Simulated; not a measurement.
A 94-atom cell of O vacancy + O vacancy in alpha cristobalite, charge +1, off equilibrium (a step of a relaxation). These are PBE, PAW (plane waves to 420 eV) values and carry that method's errors. 2×2×2 shifted k-points, spin-polarised from a moment of 1 μB. The relaxation began from the geometry relaxed at the charge before, with small random moves.

```
94
Lattice="10.166 0.000 0.000 0.000 10.166 0.000 0.000 0.000 14.198" Properties=species:S:1:pos:R:3 pbc="T T T"
Si     1.110     3.963     1.769
Si     1.661     1.484    -0.047
Si     3.638     3.438     3.527
Si     3.680     0.950     5.406
O      1.645     0.445     1.204
O      1.394     2.986     0.502
O      2.108     3.666     3.021
O      2.148     1.073     6.036
O      3.781     1.941     4.128
O      4.015     4.509     4.704
O      4.638     3.561     2.256
Si     0.972     3.899     8.782
Si     0.754     1.357     6.854
Si     3.611     3.705    10.554
Si     4.164     1.149    12.292
O      0.586     1.096    13.005
O      0.702     0.236     8.085
O      0.910     2.828     7.552
O      2.130     3.628     9.898
O      3.155     1.467    13.525
O      3.974     2.215    11.095
O      3.691     4.758    11.817
O      4.675     4.093     9.396
Si     1.182     9.208     1.885
Si     1.401     6.594     0.107
Si     3.726     8.606     3.646
Si     4.165     5.998     5.330
O      0.586     6.237     5.722
O      1.308     5.514     1.319
O      1.082     8.069     0.731
O      2.240     8.793     3.028
O      3.096     6.219     6.531
O      3.944     7.072     4.126
O      3.921     9.585     4.930
O      4.776     8.957     2.464
Si     0.955     8.989     8.772
Si     1.562     6.436     7.009
Si     3.574     8.766    10.543
Si     3.904     6.261    12.429
O      0.344     6.278    13.120
O      1.202     5.386     8.187
O      1.405     7.912     7.612
O      2.100     9.075     9.922
O      2.888     6.548    13.664
O      3.615     7.279    11.191
O      3.888     9.825    11.721
O      4.653     8.856     9.339
Si     6.123     3.925     1.721
Si     6.668     1.470    -0.084
Si     8.710     3.846     3.482
Si     8.962     1.172     5.351
O      4.844     1.320     6.482
O      6.291     0.475     1.148
O      6.498     3.005     0.430
O      7.192     3.692     2.926
O      7.570     1.149     6.117
O      9.054     2.646     4.533
O      8.849     5.314     4.166
O      9.742     3.740     2.233
Si     6.239     4.042     8.928
Si     6.314     1.459     7.165
Si     8.697     3.496    10.735
Si     9.237     0.926    12.428
O      5.698     1.216    12.839
O      6.431     0.427     8.409
O      6.469     2.980     7.717
O      7.157     3.666    10.217
O      8.197     1.193    13.648
O      8.964     1.961    11.197
O      8.952     4.472    12.011
O      9.687     3.873     9.499
Si     6.273     9.192     1.869
Si     6.455     6.555     0.094
Si     8.857     9.390     3.801
Si     9.216     6.481     5.241
O      5.654     6.156     5.945
O      6.079     5.489     1.263
O      6.537     8.039     0.752
O      7.369     9.200     3.102
O      8.230     6.377     6.527
O      9.107     7.946     4.612
O      9.898     9.476     2.533
Si     6.199     9.048     8.883
Si     6.726     6.532     7.117
Si     8.684     8.498    10.692
Si     9.018     5.998    12.548
O      5.409     6.474    13.032
O      6.608     5.527     8.391
O      6.511     8.058     7.623
O      7.177     8.777    10.145
O      7.947     6.187    13.751
O      8.700     7.011    11.327
O      9.069     9.585    11.849
O      9.721     8.523     9.448
```

**Question.** Which atoms (counted from 1) feel the largest forces, and how much energy is released by the end of this relaxation?

**Answer.** 
```tsv
atom	Fx	Fy	Fz	size (eV/Å)
Si74	-0.38	-2.66	-1.17	2.93
O81	-0.15	2.57	-0.94	2.74
Si13	2.14	-0.59	1.44	2.65
O17	-0.53	1.98	-1.49	2.53
Si51	0.36	1.95	-1.24	2.34
Si36	0.34	-1.93	0.36	2.00
```
Relaxation lowers the energy by 0.89 eV.
